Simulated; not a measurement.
**Pulling apart bcc W on a (100) plane**

A periodic column of 8 atoms of bcc W on a (100) plane, 12.7 Å high with a cross-section of 10.14 Å², is opened rigidly by δ between two planes (W and W) that lie 1.59 Å apart in the crystal; no atom relaxes. E is the energy per area over the closed crystal. It reaches 8.38 J/m² at δ = 3.5 Å and 8.597 J/m² at 7 Å, which is taken as W, the work of separation into unrelaxed faces. Rose's binding relation, made for metals, has E = W·[1 - (1 + t)·exp(-t)] with t = δ/λ, so each row gives a t, and t should be a line through zero in δ. At large t a small error in W moves t much: 1 % in W is about 0.05 at t = 3. All values below come from PBE (plane waves to 420 eV, PAW). All rows share a 13×13×4 k mesh and Fermi-Dirac smearing of 0.1 eV (energies taken to zero smearing), without spin polarisation or spin-orbit coupling.

```csv
δ (Å),t,E (J/m²)
0.30,0.46,0.677
0.45,0.69,1.313
0.60,0.92,2.025
0.80,1.23,2.980
1.00,1.52,3.867
1.70,?,?
```

Fit t of the 5 rows that show it with a straight line. With u = δ - 0.63, the rows have u = -0.33000, -0.18000, -0.03000, 0.17000, 0.37000. Means: u 0, t 0.964. About the means, the sum of products is 0.46790 and the sum of squares of u is 0.30800; the slope is their ratio. Least squares gives t = 0.964 + 1.519·u. Residuals (row less fit): -0.003, -0.001, 0.002, 0.008, -0.006; standard error 0.006 (degrees of freedom: 3). The slope gives λ = 0.66 Å, and the line's value at δ = 0 is 0.01, where the relation has zero. The relation's largest opening stress is W/(e·λ) = 8.597/(2.718 × 0.66) × 10 = 48 GPa; the steepest step between computed openings has 48 GPa.

Problem. Estimate the missing t (δ = 1.70); what did the run itself give?

Solution. u = 1.07000, so t = 0.964 + 1.519 × 1.07000 = 2.589. The calculation gives 2.61, 0.021 above the prediction (1.0 % of the range of t in the table). The row lies outside the fitted rows, so this is an extrapolation.

 Openings of 0.15, 1.3, 2.2 and 2.8 Å were run too and aren't shown. Only series are tabulated where E rises all the way to W of 0.6 J/m² or more and the shown t lie near a line through zero, so the table doesn't show how often the relation holds.

In energy, the predicted t means E = 8.597 × [1 - (1 + 2.59)·exp(-2.59)] = 6.28 J/m², against 6.31 J/m² from the run.

Each row is one calculation, so residuals can be the form's limits or numerical noise.
